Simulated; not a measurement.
**BaAg2GeS4 under a change: biaxial strain +1.50 %, plane normal [001], relaxed out of plane**

The parent structure is BaAg2GeS4 (space group I-42m, No. 121; a = 6.8460 Å, c = 8.2794 Å). Axes: x, y, z lie along a, b, c of the conventional cell.

Perturbation: tensile biaxial strain of 1.50 % in the plane normal to [001], as in epitaxy on a mismatched substrate; the out-of-plane cell vector and the atoms relax.

Method: PBE, spin-orbit coupling left out. Γ-centred 7×7×7 mesh, Fermi–Dirac width 0.05 eV.

The space group stays I-42m (No. 121) and the shortest interatomic distance goes up by 0.6 pm, from 224.5 pm to 225.1 pm. The energy increases by 2.5 meV/atom and the pressure (mean of the normal stresses, compression positive) goes from zero to -0.74 GPa. The band gap drops by 0.14 eV, from 0.55 eV to 0.41 eV and the gap character remains indirect, M → Γ. The smallest direct gap shrinks by 0.063 eV, from 1.22 eV to 1.15 eV and the width of the top valence band goes up by 0.11 eV to 1.40 eV. The electron mass goes from 0.27 mₑ along c, 0.18 mₑ across (at Γ) to 0.28 mₑ out of plane, 0.17 mₑ in plane (at Γ) and the hole mass becomes 0.96 mₑ along k, 0.44 mₑ across (at M) (base: 0.84 mₑ along k, 0.49 mₑ across (at M)). The out-of-plane strain is -2.13 % and the ratio −ε⊥/ε∥ comes out as 1.42. The mean in-plane stress (compression positive) comes out as -1.1 GPa.

Effective masses come from finite differences of ±0.01 Å⁻¹. Along k means along the line from Γ to the band edge. Stability against distortions was not tested.
